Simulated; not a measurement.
## Ir: response to strain

The reference is Ir in the fcc (Cu type) structure (space group Fm-3m, No. 225; a = 3.8716 Å; relaxed with 0.1 eV smearing). Axes: x, y, z lie along the cube axes.

Strains are applied to the cell and any free atomic positions relax.

Level of theory: PBE, no spin-orbit coupling.

Candidates:
(a) tensor shear ε_xy = +0.57 %
(b) tensor shear ε_xy = +0.29 %
(c) tensor shear ε_xy = +0.86 %
(d) tensor shear ε_xy = +2.00 %

Notes on the quantities. energy relative to the base: free energy F.

Order them by energy relative to the base, lowest first.

(b) tensor shear ε_xy = +0.29 % (+0.4 meV/atom), (a) tensor shear ε_xy = +0.57 % (+1.5 meV/atom), (c) tensor shear ε_xy = +0.86 % (+3.4 meV/atom), (d) tensor shear ε_xy = +2.00 % (+19 meV/atom)

No phonon test of stability was made. The final runs are not spin-polarised.
